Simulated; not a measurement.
What tensor shear ε_xy = −1.09 % does to MgSe

Consider MgSe in the wurtzite structure (space group P6_3mc, No. 186; a = 4.223 Å, c = 6.815 Å; a cell from a computed database, its experimental status unchecked). Axes: x lies along a and z along c of the hexagonal cell.

One thing is altered: tensor shear ε_xy = −1.09 % (engineering shear γ = -0.0218), atoms relaxed at fixed cell.

Computed with r2SCAN/PAW, scalar-relativistic without spin-orbit coupling, earlier PAW set. Γ-centred 9×9×5 mesh, Fermi–Dirac width 0.05 eV.

| quantity | base | changed | shift |
|---|---|---|---|
| shortest interatomic distance | 2.574 Å | 2.571 Å | -0.003 Å |
| energy relative to the base (free energy F) | 0 meV/atom | +0.7 meV/atom | +0.7 meV/atom |
| pressure (mean of the normal stresses, compression positive) | 0.00 GPa | -0.01 GPa | -0.01 GPa |
| band gap | 3.35 eV | 3.35 eV | 0.00 eV |
| gap character | direct at Γ | direct at Γ | – |
| valence-band top at Γ (three highest levels, from the VBM) | 0.00, -0.07, -0.07 eV | 0.00, -0.02, -0.11 eV | – |
| largest internal atomic displacement | – | 0.021 Å | – |
| stress (xx, yy, zz, yz, xz, xy; compression positive) | – | (-0.02, 0.01, -0.02, 0.00, 0.00, 0.37) GPa | – |

Final structure:

```xyz
4
Lattice="4.2228 -0.0460 0.0000 -2.1513 3.6801 0.0000 0.0000 0.0000 6.8153" Properties=species:S:1:pos:R:3 pbc="T T T"
Mg     2.0969     1.1962     3.3950
Mg    -0.0254     2.4378     6.8027
Se     2.0768     1.1955     5.9761
Se    -0.0053     2.4386     2.5684
```

The cells carry an imposed strain or load. Stability against distortions was not tested. This is not the structure that MgSe has at room temperature and ambient pressure. Labels are those of the standard path for the cell's own space group.
